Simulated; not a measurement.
## Alloy series in CaMg2Bi2

Start from CaMg₂Bi₂ (space group P-3m1, No. 164).

```
CaMg2Bi2
1.0
    4.73465     0.00000     0.00000
   -2.36733     4.10033     0.00000
    0.00000     0.00000     7.59767
Ca Mg Bi
1 2 2
Direct
  0.00000   0.00000   0.00000
  0.66667   0.33333   0.37108
  0.33333   0.66667   0.62892
  0.33333   0.66667   0.23711
  0.66667   0.33333   0.76289
```

The other end (x = 1) is CaBe2Bi2 (space group P-3m1, No. 164; a hypothetical phase, not in the database extracts checked): 23.18 Å³/atom, gap 0.09 eV; this end may not be an ambient phase.

Be replaces a fraction x of Mg; each row is one arrangement (x, atoms in the cell, starting space group or random), fully relaxed.

All numbers come from an electronic-structure code, PBEsol, PAW, cutoff 420 eV, no SOC.

```json
[
 {"Be fraction x": "0", "volume per atom (Å³/atom)": "29.500"},
 {"Be fraction x": "0.25 (Pm, 10 atoms)", "volume per atom (Å³/atom)": "?"},
 {"Be fraction x": "0.5 (C2/m, 10 atoms)", "volume per atom (Å³/atom)": "26.287"},
 {"Be fraction x": "0.75 (P3m1, 10 atoms)", "volume per atom (Å³/atom)": "24.811"},
 {"Be fraction x": "1", "volume per atom (Å³/atom)": "23.177"}
]
```

### Question
Fit V(x) = (1 − x) V(0) + x V(1) − b x(1 − x) with the ends held (b = 0 is Vegard's rule) to the rows shown and predict the withheld row.

### Answer
Least squares on the printed values gives b = 0.03 Å³/atom, against 27.919 Å³/atom from the straight line alone (largest residual 0.059 Å³/atom); this predicts 27.914 Å³/atom, and the run gives 27.988 Å³/atom, 0.074 higher.

Each cell is one ordered arrangement of few atoms, which overstates ordering effects compared with a random alloy. With Bi present, leaving out spin-orbit coupling can change the band edges. Whether these cells are dynamically stable was not tested.
